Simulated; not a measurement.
Starting structure for NH2 on the 1x1 (0001) surface of hexagonal WC (cut with top plane W), one in a 2x2 cell, started at the site 'bridge W-W (span 2.9 Å)'.

Host crystal: hexagonal WC, a metal or without a clear band gap (PBE).

```yaml
crystal:
  lattice:
    - [5.84411, 0.00000, 0.00000]
    - [-2.92206, 5.06115, 0.00000]
    - [0.00000, 0.00000, 28.00000]
  atoms:
    - { symbol: W, position: [0.00000, 0.00000, 0.34912] }
    - { symbol: W, position: [0.00000, 0.50000, 0.34912] }
    - { symbol: W, position: [0.50000, 0.00000, 0.34912] }
    - { symbol: W, position: [0.50000, 0.50000, 0.34912] }
    - { symbol: C, position: [0.33333, 0.16667, 0.39763] }
    - { symbol: C, position: [0.33333, 0.66667, 0.39763] }
    - { symbol: C, position: [0.83333, 0.16667, 0.39763] }
    - { symbol: C, position: [0.83333, 0.66667, 0.39763] }
    - { symbol: W, position: [0.00000, 0.00000, 0.44911] }
    - { symbol: W, position: [0.00000, 0.50000, 0.44911] }
    - { symbol: W, position: [0.50000, 0.00000, 0.44911] }
    - { symbol: W, position: [0.50000, 0.50000, 0.44911] }
    - { symbol: C, position: [0.33333, 0.16667, 0.50000] }
    - { symbol: C, position: [0.33333, 0.66667, 0.50000] }
    - { symbol: C, position: [0.83333, 0.16667, 0.50000] }
    - { symbol: C, position: [0.83333, 0.66667, 0.50000] }
    - { symbol: W, position: [0.00000, 0.00000, 0.55089] }
    - { symbol: W, position: [0.00000, 0.50000, 0.55089] }
    - { symbol: W, position: [0.50000, 0.00000, 0.55089] }
    - { symbol: W, position: [0.50000, 0.50000, 0.55089] }
    - { symbol: C, position: [0.33333, 0.16667, 0.60237] }
    - { symbol: C, position: [0.33333, 0.66667, 0.60237] }
    - { symbol: C, position: [0.83333, 0.16667, 0.60237] }
    - { symbol: C, position: [0.83333, 0.66667, 0.60237] }
    - { symbol: W, position: [0.00000, 0.00000, 0.65088] }
    - { symbol: W, position: [0.00000, 0.50000, 0.65088] }
    - { symbol: W, position: [0.50000, 0.00000, 0.65088] }
    - { symbol: W, position: [0.50000, 0.50000, 0.65088] }
    - { symbol: N, position: [0.50000, 0.25000, 0.71731] }
    - { symbol: H, position: [0.64031, 0.25000, 0.73803] }
    - { symbol: H, position: [0.35969, 0.25000, 0.73803] }
```

Method: PBE (plane waves to 420 eV, PAW).

Set-up: 31 atoms, 8.4 Å thick at the start under the adsorbate (thin: gaps and levels are the slab's own); mesh 6x6x1; 0.1 eV smearing; dipole correction on; 12 atoms held, the rest relaxed; no symmetry held; no spin, no spin-orbit, no U, no dispersion correction. Held atoms (counted from 1): 1, 2, 3, 4, 5, 6, 7, 8, 9, 10, 11, 12.

Problem. Which atoms move most when this structure relaxes, how far, and what energy is gained?

Solution. the energy falls by 0.71 eV. At the end it is bonded to 3 W. In PBE it is, or lies within 0.03 eV of, the lowest of the starts that converged. Moves over a fifth of the largest (Å, atoms counted from 1):

| atom | Δx | Δy | Δz |
|---|---|---|---|
| H31 | -0.73 | -0.45 | -0.35 |
| H30 | -0.72 | -0.43 | -0.34 |
| N29 | -0.72 | -0.26 | -0.37 |

Path of the relaxation:

```json
[
 {"step": "1", "E − E_final (eV)": "0.705", "largest force component (eV/Å)": "2.415"},
 {"step": "3", "E − E_final (eV)": "0.207", "largest force component (eV/Å)": "0.827"},
 {"step": "6", "E − E_final (eV)": "0.073", "largest force component (eV/Å)": "0.351"},
 {"step": "8", "E − E_final (eV)": "0.036", "largest force component (eV/Å)": "0.102"},
 {"step": "12", "E − E_final (eV)": "0.034", "largest force component (eV/Å)": "0.028"},
 {"step": "14", "E − E_final (eV)": "0.033", "largest force component (eV/Å)": "0.035"},
 {"step": "18", "E − E_final (eV)": "0.004", "largest force component (eV/Å)": "0.154"},
 {"step": "20", "E − E_final (eV)": "0.000", "largest force component (eV/Å)": "0.022"}
]
```
